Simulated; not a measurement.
## SiS2, element substitutions

Start from SiS₂ in the 2H-MoS2 type structure (space group P6_3/mmc, No. 194).

Space group P6₃/mmc (No. 194); a = 3.1791 Å, b = 3.1791 Å, c = 11.3153 Å, α = 90.00°, β = 90.00°, γ = 120.00°

| atom | site | symmetry | x | y | z |
|---|---|---|---|---|---|
| Si | 2c | -6m2 | 0.3333 | 0.6667 | 0.2500 |
| S | 4f | 3m. | 0.6667 | 0.3333 | 0.1215 |

Each row replaces one element on all its sites; cell and atoms are relaxed.

The values are results of an electronic-structure code, PBEsol-D3(BJ), PAW, cutoff 420 eV, no SOC, not measurements.

```
change      density   c/a ratio
-------  ----------  ----------
base     3.09 g/cm³       3.559
Si → H   2.92 g/cm³       2.741
Si → Pb  (withheld)  (withheld)
Si → Pt  8.75 g/cm³       3.015
```

Question: Some entries are withheld; estimate them.

Answer: 
- Si → Pb, density: 6.95 g/cm³
- Si → Pb, c/a ratio: 2.844

Swap products start from the parent's structure and symmetry; they can be hypothetical, and stability was not tested. The parent is hypothetical too: real SiS₂ has chains of edge-sharing tetrahedra. All four compounds were run without spin polarisation.
